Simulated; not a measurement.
Results of r²SCAN+rVV10 (PAW) for L1₂ (Cu3Au-type) Cu₃Au.

Settings: plane-wave cutoff 560 eV, 14×14×14 k mesh, Fermi–Dirac smearing 0.05 eV, no spin polarisation, scalar-relativistic PAW data made under PBE.

Computed points:

```tsv
V (Å³/atom)	E − E_lowest (meV/atom)	P (GPa)
12.067	27.81	12.36
12.324	11.80	7.71
12.580	2.80	3.60
12.837	0.00	-0.03
13.094	2.66	-3.22
13.351	10.13	-6.04
13.607	21.84	-8.52
```

Estimate the bulk modulus from the pressures at 12.580 and 13.094 Å³/atom, and compare it with a fit to all energies.

B = −V dP/dV. Between V = 12.580 and 13.094 Å³/atom, dP/dV = (-3.22 − (3.60))/(13.094 − 12.580) = -13.3 GPa per Å³/atom; at the midpoint 12.837 Å³/atom this gives B ≈ 170 GPa. The third-order Birch–Murnaghan fit gives V0 = 12.835 Å³/atom, B0 = 170 GPa, B′ = 5.3, which lies within 1 % of that estimate.

Measured, for comparison: equilibrium volume per atom 13.18 Å³/atom (temperature not stated, no zero-point or thermal correction; as tabulated in Nepal et al. (2019), arXiv:1905.09348). Computed (rounded) less measured: equilibrium volume per atom -2.6 %.

Spin–orbit coupling is not included; it can shift volumes and moduli of such heavy elements.

Computed values are for the static lattice.

Cost on a shared machine: very roughly 7 core-minutes.

The program is a first-principles code.
